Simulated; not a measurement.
**C on the 1x1 (111) surface of fcc Cu, one in a 2x2 cell, started at the site 'top Cu'**

These are PBE (plane waves to 420 eV, PAW) values and carry that method's errors.

Set-up: 17 atoms, 6.2 Å thick at the start under the adsorbate (thin: gaps and levels are the slab's own); mesh 6x6x1; 0.1 eV smearing; dipole correction on; 8 atoms held, the rest relaxed; symmetry of the start imposed; spin-polarised, no spin-orbit, no U, no dispersion correction. The starting moment vanished. At the end it is bonded to Cu. In PBE this state lies 2.01 eV over the lowest of the starts that converged ('hollow Cu-Cu-Cu over Cu at depth 4.1 Å').

The adsorption energy against an atom of graphite is 5.01 eV. The work function of the top face is 5.85 eV. The change of the work function is 1.08 eV, the change of the step from the bottom to the top vacuum level, against the clean slab is 1.03 eV and the energy released by relaxation is 0.81 eV. The height of the binding atom over the mean of the host atoms within 0.3 Å of the top one is 1.542 Å. The magnetic moment of the cell comes out as 0.00 μB and the nearest host atoms of the binding atom comes out as Cu at 1.74 Å, Cu at 2.96 Å, Cu at 2.96 Å. The largest move of a host atom is 0.14 Å and the cost comes out as roughly 26 core-minutes.

A negative adsorption energy means that the adsorbate is more stable on the surface than in its reference.
